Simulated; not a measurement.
Consider the following.

```xyz
2
Lattice="0.0000 3.2194 3.2194 3.2194 0.0000 3.2194 3.2194 3.2194 0.0000" Properties=species:S:1:pos:R:3 pbc="T T T"
Mg     0.0000     0.0000     0.0000
Te     4.8291     4.8291     4.8291
```

These are PBEsol with spin-orbit coupling, rigid bands (plane waves, PAW) values and carry that method's errors. Condition of this run: spin-orbit coupling switched on. How the cell was made: cell and atoms relaxed with PBEsol.

### Question
Predict the electron conductivity mass (n e² τ/σ) at 300 K and light, non-degenerate doping, by direction if it differs.

### Answer
0.172 mₑ.

### Question
Predict the hole conductivity mass (n e² τ/σ) at 300 K and light, non-degenerate doping, by direction if it differs.

### Answer
0.97 mₑ.

### Question
And the band gap?

### Answer
2.08 eV at this level; semilocal functionals usually fall short of the measured gap.

Rigid bands, one relaxation time for all states, no polarons.

MgTe (F-43m) is not the form stable at room temperature and pressure; it is a metastable, high-pressure, high- or low-temperature or hypothetical form.
